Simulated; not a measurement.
Start from InP in the zinc blende structure (space group F-43m, No. 216; a = 5.960 Å). Axes: x, y, z lie along the cube axes.

The values are results of PBE (plane waves to 420 eV, PAW, scalar-relativistic without spin-orbit coupling), not measurements.

The change: the cell is compressed by 2.00 % along z with no lateral relaxation, atoms relaxed at fixed cell.

**Question.** Predict the stress tensor and what it implies for the stiffness.

**Answer.** Stress of the strained cell less that of the base (GPa, compression positive):
```
   0.99    0.00    0.00
   0.00    0.99    0.00
   0.00    0.00    1.78
```

Then −Δσ_ii/ε with ε = -0.0200 gives secant stiffness values (nonlinear terms included at this strain): C33 ≈ 89 GPa, C13 ≈ 49 GPa and C23 ≈ 49 GPa.

Stability against distortions was not tested.

The program is a code for electronic structure.
